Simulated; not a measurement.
Start of a relaxation of AlN-ML on BP-ML (BP-ML is planar boron phosphide; facing N atop B, held by symmetry; BP-ML and AlN-ML a predicted or substrate-bound sheet, here free; layers strained to one cell):

```xyz
4
Lattice="3.2058 0.0000 0.0000 -1.6029 2.7763 0.0000 0.0000 0.0000 21.3500" Properties=species:S:1:pos:R:3 pbc="T T T"
B      0.0000     1.8509     9.0000
P      1.6029     0.9254     9.0000
Al     0.0000     0.0000    12.3500
N      0.0000     1.8509    12.3500
```

Computed with PBE+D3(BJ) (plane waves to 420 eV, PAW). No spin–orbit coupling. Its k-point mesh 12×12×1, Fermi–Dirac width 0.01 eV. A dipole correction is on.

Held fixed: the whole cell; free forces relaxed under 0.012 eV/Å.

Task: What does it relax into, and how much energy is released?

Result: The energy falls by 0.010 eV, and the end has space group P3m1, which the start had and the run cannot lower; the largest move of an atom within the cell is 0.105 Å (P2).

```xyz
4
Lattice="3.2058 0.0000 0.0000 -1.6029 2.7763 0.0000 0.0000 0.0000 21.3500" Properties=species:S:1:pos:R:3 pbc="T T T"
B      0.0000     1.8509     8.9125
P      1.6029     0.9254     8.8947
Al     0.0000     0.0000    12.4403
N      0.0000     1.8509    12.4526
```
